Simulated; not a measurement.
We consider MgCO3 (R-3c, No. 167), described by r²SCAN+rVV10 (plane waves, PAW).

Numerical settings: plane-wave cutoff 560 eV, 10×10×10 k mesh, Fermi–Dirac smearing 0.01 eV, scalar-relativistic PAW data made under PBE.

Shape and atoms are relaxed at each volume.

Pressure at four volumes; x = ln(V/9.172 Å³). One pressure is withheld.

| V (Å³/atom) | x | P (GPa) |
|---|---|---|
| 8.805 | -0.0408 | 5.28 |
| 9.172 | 0.0000 | 0.00 |
| 9.355 | 0.0198 | -2.22 |
| 9.539 | 0.0392 | ? |

**Question.** Pass a parabola P(x) through the three rows shown, estimate the bulk modulus and its pressure derivative near zero pressure, and predict the withheld pressure.

**Answer.** Slopes between the rows: (0.00 − (5.28))/(0.0000 − (-0.0408)) = -129.41 and (-2.22 − (0.00))/(0.0198 − (0.0000)) = -112.12 GPa. Their difference over the span 0.0606 is c = 17.29/0.0606 = 285.3 GPa, so P(x) = 5.28 + (-129.41)(x − (-0.0408)) + 285.3 (x − (-0.0408))(x − (0.0000)). At the middle row B = −dP/dx = −[-129.41 + 285.3 × 0.0408] = 117.8 GPa, and B′ = dB/dP = 2c/B = 4.8. At x = 0.0392 the parabola gives -4.18 GPa; the run gives -4.20 GPa. The Birch–Murnaghan fit to the energies at all volumes has B0 = 117 GPa and B′ = 4.6.

Note: the bulk modulus comes from volumes at which shape and atoms were relaxed.

The program is a code for electronic structure.
